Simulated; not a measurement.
Take BAs in the zinc blende structure (space group F-43m, No. 216; a = 4.809 Å) as the base. Axes: x, y, z lie along the cube axes.

Method: PBE (PAW, without spin-orbit coupling).

Before the change:

- Smallest direct gap: 3.26 eV
- Pressure: 0.00 GPa
- Valence-band top at Γ: 0.00, 0.00, 0.00 eV
- Band gap: 1.21 eV

Now apply this change: a pure shear with ε_xy = ε_yx = 0.0143, atoms relaxed at fixed cell.

Problem. What does the calculation give for the smallest direct gap, energy relative to the base, pressure, valence-band top at Γ and band gap after the change?

Solution. The smallest direct gap falls by 0.323 eV to 2.93 eV; the energy goes up by 5.2 meV/atom; the pressure (mean of the normal stresses, compression positive) goes from zero to 0.09 GPa; the valence-band top at Γ (three highest levels, from the VBM) changes from 0.00, 0.00, 0.00 eV to 0.00, -0.12, -0.21 eV; the band gap drops by 0.19 eV (1.21 eV → 1.02 eV).

The cells carry an imposed strain or load. No phonon test of stability was made.
